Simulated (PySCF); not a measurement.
PySCF 2.14.0, B3LYP/def2-svpd, df: In(H)(Cl)2(NH3) (N.[Cl][InH][Cl]), 8 atoms. The geometry is a generated start, not checked to be a minimum at this level.

```yaml
task: energy
method: b3lyp
basis: def2-svpd
two_electron_scheme: density fitting
mol.max_memory: 3000 MB
mf.max_cycle: 100
mf.conv_tol: 1e-09 (default)
mf.grids.level: 3 (default)
effective_core_potentials: those of the basis set, past Kr
basis_functions: 138
grid_points: 112768
```

```xyz
8

In     0.3085     0.9699     0.7360
H      1.9901     1.0228     0.7053
Cl    -0.8197     0.0631     2.5193
Cl    -0.9735     2.4212    -0.5018
N     -0.0563    -0.9115    -0.7104
H     -0.0965    -1.7673    -0.1619
H      0.6217    -1.0336    -1.4587
H     -0.9743    -0.7646    -1.1278
```

With the defaults (mf.DIIS = CDIIS, mf.diis = true, mf.diis_space = 8, mf.level_shift = 0, mf.init_guess = minao, mf.damp = 0, mf.diis_start_cycle = 1) it converges in 13 Fock builds. One run each on 2 threads, 1 BLAS thread, with these changes:
- mf.init_guess = huckel
- mf.damp = 0.7, mf.diis_start_cycle = 8
- mf.diis = false
- mf.diis_space = 12
- mf.DIIS = EDIIS
- mf.damp = 0.3, mf.diis_start_cycle = 4
- mf.diis_space = 3
- mf.init_guess = mod_huckel
- mf.level_shift = 0.1 Hartree

**Question.** Name the settings that don't reach the solution of the defaults.

**Answer.** No convergence: mf.DIIS = EDIIS; mf.diis = false (the run ends without SCF convergence in 100 cycles). The rest reach the solution of the defaults.

```csv
setting,Fock builds,end
mf.init_guess = mod_huckel,12,same solution
the defaults,13,same solution
mf.diis_space = 12,13,same solution
mf.level_shift = 0.1 Hartree,13,same solution
mf.init_guess = huckel,13,same solution
"mf.damp = 0.3, mf.diis_start_cycle = 4",14,same solution
mf.diis_space = 3,15,same solution
"mf.damp = 0.7, mf.diis_start_cycle = 8",16,same solution
mf.DIIS = EDIIS,101,no convergence
mf.diis = false,101,no convergence
```
